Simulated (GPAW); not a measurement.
Troubleshooting GPAW: a failed run on BaF2 (P6_3/mmc, 6 atoms in the cell). The aim is a self-consistent single point with DFT LDA (Perdew-Wang 92), plane waves, GPAW PAW datasets LDA (gpaw-data 1.0.1).

Cell that was meant: a = 4.4554 Å, b = 4.4554 Å, c = 6.2167 Å, α = 90.00°, β = 90.00°, γ = 120.00°.

Part of the input:

```python
                         [2.227697, 1.286159, 4.662502],
                         [0.000000, 0.000000, 3.108335],
                         [0.000000, 0.000000, 0.000000],
                         [2.227697, 1.286159, 1.554167]],
              pbc=True)

calc = GPAW(mode={'name': 'pw', 'ecut': 900},
```

Output (repeated stretches shortened):

```
Traceback (most recent call last):
   [... frames left out ...]
ValueError: Array "positions" has wrong length: 5 != 6.
```

Q: Read the log: what does the program object to, and what is the fix?

A: The fault is a list of positions with five entries for six chemical symbols (one position left out); here the program stops on it instead of giving results. To fix it, put back the missing position of the last F atom; deleting a symbol instead would silence the error but give the wrong crystal. The program stopped before any SCF iteration.

The sound input it was made from differs as follows (other fixes are possible):
```diff
-                         [2.227697, 1.286159, 1.554167]],
+                         [2.227697, 1.286159, 1.554167],
+                         [-0.000002, 2.572322, 4.662502]],
```

With that input, the run converged in 51 iterations: free energy E − TS (from the program's reference atoms) -36.5555 eV; top of the valence band (on the code's own zero) 3.31 eV; gap on the k-point mesh 5.65 eV (DFT LDA (Perdew-Wang 92), plane waves, GPAW PAW datasets LDA (gpaw-data 1.0.1)).

On the sound input: the starting cell comes from a database of computed structures (which also holds hypothetical and non-ambient phases and stackings), without a prior relaxation at this level.
